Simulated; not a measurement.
Rock-salt LuN was calculated with r²SCAN+rVV10 (PAW).

Run with plane-wave cutoff 560 eV, 20×20×20 k mesh, Fermi–Dirac smearing 0.05 eV, scalar-relativistic PAW data made under PBE.

Results at a series of volumes:

| V (Å³/atom) | E − E_lowest (meV/atom) |
|---|---|
| 12.369 | 31.18 |
| 12.632 | 13.41 |
| 12.895 | 3.26 |
| 13.158 | 0.00 |
| 13.422 | 2.99 |
| 13.685 | 11.63 |
| 13.948 | 25.38 |

Problem. Fit the third-order Birch–Murnaghan equation and give B0 and B′.

Solution. V0 = 13.160 Å³/atom, B0 = 190 GPa, B′ = 4.0 (fit to the energies at full precision).

Spin–orbit coupling is not included.

The computed numbers hold no vibrational or temperature effects.

Cost on a shared machine: around 5 core-minutes (rough).

The program is an electronic-structure code.
